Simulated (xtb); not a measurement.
xtb 6.7.1, GFN1-xTB: Nb(NtBu)(OMe)(Me)2 (C[O][Nb]([CH3])([CH3])=[N]C(C)(C)C), 28 atoms. The geometry is a generated start, not checked to be a minimum at this level.

```yaml
run_flags: --grad
method: GFN1-xTB
"--acc": 1 (default)
"--etemp (K)": 300 (default)
basis_functions: 82
valence_electrons: 62
```

```xyz
28

Nb     0.6632     0.8807    -0.6942
N     -0.3089    -0.1699     0.3389
C     -0.9887    -1.2107     1.0115
C      0.0486    -2.2427     1.4930
C     -1.7447    -0.6180     2.2136
C     -1.9798    -1.8779     0.0403
H     -0.4350    -3.0597     2.0219
H      0.5875    -2.6356     0.6312
H      0.7609    -1.7530     2.1543
H     -2.2617    -1.3969     2.7673
H     -1.0377    -0.1149     2.8685
H     -2.4663     0.1126     1.8576
H     -2.5103    -2.6919     0.5274
H     -2.6964    -1.1370    -0.3084
H     -1.4333    -2.2646    -0.8195
O      1.6673     0.6594    -2.1903
C      2.3480     0.2821    -3.3149
H      3.2908    -0.2225    -3.0546
H      1.7449    -0.4064    -3.9257
H      2.5893     1.1657    -3.9237
C     -0.8980     2.5212    -1.0318
H     -0.3641     3.4555    -1.2548
H     -1.5495     2.7058    -0.1715
H     -1.5446     2.3051    -1.8913
C      1.9549     1.7966     0.9574
H      2.7247     1.1109     1.3352
H      1.3648     2.1346     1.8213
H      2.4741     2.6711     0.5413
```

Charge 0 and multiplicity 1 are set for this test and not shown to be the ground state.

One run each on 1 thread. Values of broydamp tried: 0.02, 0.05, 0.1, 0.2, 0.4 (default), 0.6, 0.8, 1.

### Question
Predict the course of the SCC iterations along this series.

### Answer
Fewest SCC iterations, within one of each other: 0.2 with 15, 0.4 (default) with 14, 0.6 with 15, 0.8 with 14. The count rises to 21 at 0.02. All converge to one solution.

```tsv
broydamp	SCC iterations	end
0.02	21	same solution
0.05	21	same solution
0.1	17	same solution
0.2	15	same solution
0.4 (default)	14	same solution
0.6	15	same solution
0.8	14	same solution
1	21	same solution
```
